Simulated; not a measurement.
# (ZnS)4/(CdS)4 wurtzite (10-10) superlattice on ZnS (ZnS held in this type, which need not be the stable form)

A (10-10) superlattice of 4 layers of ZnS and 4 of CdS (both in the wurtzite type), in-plane lattice that of ZnS; the cell holds Zn8S16Cd8 (ZnS held in this type, which need not be the stable form). Offsets are the edge of CdS less that of ZnS.

Methods: PBE (plane waves to 420 eV, PAW); HSE06 (plane waves to 420 eV, PAW). Geometries and values that name no level are of the first. Spin–orbit coupling is left out; PBE gaps are too small against experiment. Its k-point mesh 6×4×1, Fermi–Dirac width 0.01 eV. HSE06 ran on meshes of its own (5×3×3); its edges and gaps are taken over the mesh and over extra points off it, mostly where PBE has its edges.

- period = 29.13 Å
- in-plane lattice vector = 3.845 Å
- strain of bulk CdS held on this lattice, in plane and along the normal = -8.37 and -7.66 %, then +8.91 %
- PBE gap of the superlattice over the mesh and listed points off it = 1.21 eV
- valence offset, CdS less ZnS (PBE) = +0.34 eV
- conduction offset, CdS less ZnS (PBE) = -0.86 eV
- alignment (PBE) = type I (straddling)
- valence offset, CdS less ZnS (HSE06 edges on the PBE line-up) = +0.42 eV
- conduction offset, CdS less ZnS (HSE06 edges on the PBE line-up) = -0.98 eV
- alignment (HSE06 edges on the PBE line-up) = type I (straddling)

```xyz
32
Lattice="3.8452 0.0000 0.0000 0.0000 6.3057 0.0000 0.0000 0.0000 29.1280" Properties=species:S:1:pos:R:3 pbc="T T T"
Zn     0.0000    -0.0172     0.0848
S      0.0000     2.3289     0.1006
Zn     1.9226     3.1280     1.1994
S      1.9226     5.4831     1.1834
Zn     1.9226    -0.0327     3.4036
S      1.9226     2.3294     3.4158
Zn     0.0000     3.1210     4.5245
S      0.0000     5.4824     4.5155
Zn     0.0000    -0.0319     6.7348
S      0.0000     2.3295     6.7438
Zn     1.9226     3.1201     7.8557
S      1.9226     5.4822     7.8435
Zn     1.9226    -0.0248    10.0600
S      1.9226     2.3303    10.0759
Zn     0.0000     3.1356    11.1745
S      0.0000     5.4818    11.1588
Cd     0.0000    -0.0489    13.5822
S      0.0000     2.4679    13.4210
Cd     1.9226     3.1167    14.9225
S      1.9226     5.6312    15.0930
Cd     1.9226    -0.0320    17.5465
S      1.9226     2.4805    17.3793
Cd     0.0000     3.1194    18.8835
S      0.0000     5.6328    19.0495
Cd     0.0000    -0.0335    21.5039
S      0.0000     2.4800    21.3378
Cd     1.9226     3.1208    22.8408
S      1.9226     5.6333    23.0080
Cd     1.9226    -0.0361    25.4648
S      1.9226     2.4783    25.2943
Cd     0.0000     3.1039    26.8052
S      0.0000     5.6207    26.9664
```
